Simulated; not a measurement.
A junction of AlN and ZnO (wurtzite type) with the (10-10) plane, the lattice of AlN, plain interfaces has a valence offset of -0.41 eV and a conduction offset of -3.36 eV (ZnO less AlN; cell of 4/4 layers).

Plane-wave PAW runs of the program at 420 eV without spin–orbit coupling: superlattices relaxed at PBE give the line-up of the potential, and HSE06 the edges of the strained bulks, on coarser meshes and at the points of PBE's edges. Conduction edges are the lowest valleys, and lattices are PBE's, which mostly lie over measured ones. Materials are held in the type named, stable or not, and perovskites are cubic and untilted by symmetry.

The pair is picked from cases where an offset moves by 0.05 eV or more; larger jumps than 0.2 eV per 1 % of strain, or 0.6 eV, are left out as doubtful line-ups.

Task: How do they change on going to the lattice of GaN, all else kept?

Result: The valence offset moves by -0.08 eV to -0.49 eV, and the conduction offset moves by +0.52 eV to -2.84 eV.
